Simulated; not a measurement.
A calculation on CsCl-type FeAl, run without spin, returned lattice constant a 2.843 Å, formation enthalpy -0.355 eV/atom.

For reference: lattice constant a 2.910 Å (measured, room temperature, not corrected to a static lattice; as tabulated in Liu et al. (2023), doi:10.1107/s2414314623010659); formation enthalpy -0.260 eV/atom (measured, 298 K, copied from a table, unchecked, not corrected to a static lattice; as tabulated in Wang et al. (2021), doi:10.1038/s41598-021-94550-5).

### Question
Which level of theory produced these numbers?
A) PBE-D4
B) r²SCAN
C) HSE06
D) rVV10

### Answer
A, PBE-D4

The others give: r²SCAN 2.843 Å, -0.069 eV/atom; HSE06 2.839 Å, 0.304 eV/atom; rVV10 2.876 Å, -0.326 eV/atom.

Unless a cell is named, each level is at its own relaxed cell (HSE06 11.44, PBE-D4 11.49, r²SCAN 11.49, rVV10 11.90 Å³/atom).

FeAl was run without spin at all four levels. A magnetic state, where it lies lower, would make the formation enthalpy more negative. r²SCAN and HSE06 favour moments on iron more strongly than PBE does, so their values here are likely too high for want of spin and don't show how well these functionals do for FeAl.

Caveats: hybrids on metals are sensitive to the k mesh (HSE06). The program's density-functional and Hartree–Fock values are scalar-relativistic unless marked +SOC, with PAW data made under PBE.
